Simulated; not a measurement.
rock salt PbTe, (001) cell, strained to PbSe +1.0% (held in plane at the lattice of PbSe strained by +1 %): strain -4.39 and -4.39 % in plane, +0.44 % along the normal after relaxing.

```xyz
4
Lattice="4.4413 0.0000 0.0000 0.0000 4.4413 0.0000 0.0000 0.0000 6.5979" Properties=species:S:1:pos:R:3 pbc="T T T"
Pb     0.0000     0.0000     0.0000
Te     2.2207     2.2207     0.0000
Pb     2.2207     2.2207     3.2990
Te     0.0000     0.0000     3.2990
```

Levels used, each named beside its values: PBE (plane waves to 420 eV, PAW); PBE with spin-orbit coupling (plane waves to 420 eV, PAW); HSE06 (plane waves to 420 eV, PAW); HSE06 with spin-orbit coupling (plane waves to 420 eV, PAW). Geometries and values that name no level are of the first. Values not marked SOC have no spin–orbit coupling. Its k-point mesh 7×7×5, Fermi–Dirac width 0.01 eV. HSE06 ran on meshes of its own (5×5×3, 4×4×3); its edges and gaps are taken over the mesh and over extra points off it, mostly where PBE has its edges.

All levels ran on one geometry.

```
level       mesh  gap (eV)  valence edge over the mean potential (eV)  conduction edge (eV)
---------  -----  --------  -----------------------------------------  --------------------
PBE        7×7×5      0.52                                       2.56                  3.08
HSE06      5×5×3         ?                                          ?                     ?
PBE+SOC    7×7×5      0.08                                          –                     –
HSE06+SOC  4×4×3         ?                                          –                     –
```

Task: Complete the blanks.

Result: 
- HSE06, gap (eV): 0.87
- HSE06, valence edge over the mean potential (eV): 2.33
- HSE06, conduction edge (eV): 3.20
- HSE06+SOC, gap (eV): under 0.05
